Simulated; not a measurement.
Band structure of CdI2 (P-3m1, 3 atoms in the cell).

```xyz
3
Lattice="4.2910 0.0000 0.0000 -2.1455 3.7161 0.0000 0.0000 0.0000 7.3036" Properties=species:S:1:pos:R:3 pbc="T T T"
Cd     0.0000     0.0000     0.0000
I      0.0000     2.4774     1.7221
I      2.1455     1.2387     5.5815
```

Method: PBEsol, PAW files made with PBE (plane waves).

Settings: kpoints.mp_grid.grid = 5 5 3; hamiltonian.xc = pbesol; hamiltonian.pseudopotentials = {kind: paw} (the program's default PAW files); scf.occupations.method = fermi_dirac; scf.occupations.width = 0.0007 Ry; kpoints.band_path.npoints = 8.

The starting cell comes from a database of computed structures (which also holds hypothetical and non-ambient phases and stackings), without a prior relaxation at this level. Spin-orbit coupling is off.

Q: Predict the gap along the standard path and the places of the band edges.

A: The gap along the path is 2.32 eV, from A to L; the smallest direct gap on it is 2.44 eV. Another conduction valley lies within 0.1 eV, so the order of the valleys is not sure.

Levels in eV from the top of the valence band on the path, bands 24 to 31:
```
point     24     25     26     27    28    29    30    31
-----  -----  -----  -----  -----  ----  ----  ----  ----
Γ      -0.27  -0.27  -0.07  -0.07  2.37  4.40  6.26  6.26
M      -1.71  -1.37  -0.53  -0.14  2.52  4.94  6.07  6.62
K      -2.14  -1.87  -0.83  -0.83  2.79  6.76  6.76  7.37
A      -0.33  -0.33   0.00   0.00  3.27  4.38  6.15  6.15
L      -1.27  -1.24  -0.43  -0.30  2.32  4.94  5.87  6.49
H      -2.41  -2.06  -0.35  -0.35  3.26  5.58  5.58  7.13
```

Keys are those of the program.
